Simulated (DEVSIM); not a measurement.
System: TiN/TiO2/p-In0.53Ga0.47As capacitor, at 400 K.

```tsv
layer (left to right)	material	thickness (nm)	Na (cm⁻³)
1	TiO2	3.80	-
2	In0.53Ga0.47As	6600	7.4e15
```

Metal gate on the left, work function 4.7 eV. Fixed charge at the semiconductor interface -2.2e11 cm⁻² (in units of +e); no interface traps.

The device is made up for the run: typed textbook-type constants, with dimensions and the other settings drawn at random. Values at 300 K; Nc and Nv go as T^1.5, mobilities as T to minus their exponent, the gap by Varshni's rule with the affinity fixed.

```csv
parameter,TiO2,In0.53Ga0.47As
gap (eV),3.2,0.74
affinity (eV),3.9,4.51
permittivity,60,13.9
Nc (cm⁻³),-,2.1e17
Nv (cm⁻³),-,7.7e18
Varshni α (eV/K),-,0.00035
Varshni β (K),-,190
```

DEVSIM, 1D Poisson equation in equilibrium, Boltzmann statistics, complete ionisation; no quantum confinement or tunnelling. Metal contacts follow the ideal Schottky-Mott rule: no Fermi-level pinning, no interface dipoles.

The temperature was swept, all else fixed.

```tsv
temperature (K)	flat-band voltage (V)	minimum of the low-frequency capacitance (μF/cm²)	threshold voltage (band bending 2φF) (V)
250	-0.42	0.0414	0.13
300	-0.37	0.0468	0.11
350	-0.32	0.0532	0.09
400	-0.26	0.0646	0.06
450	-0.21	0.0827	0.04
500	-0.15	0.112	0.02
```

From the first row to the last the flat-band voltage goes from -0.42 to -0.15. From the first row to the last the minimum of the low-frequency capacitance goes from 0.0414 to 0.112.
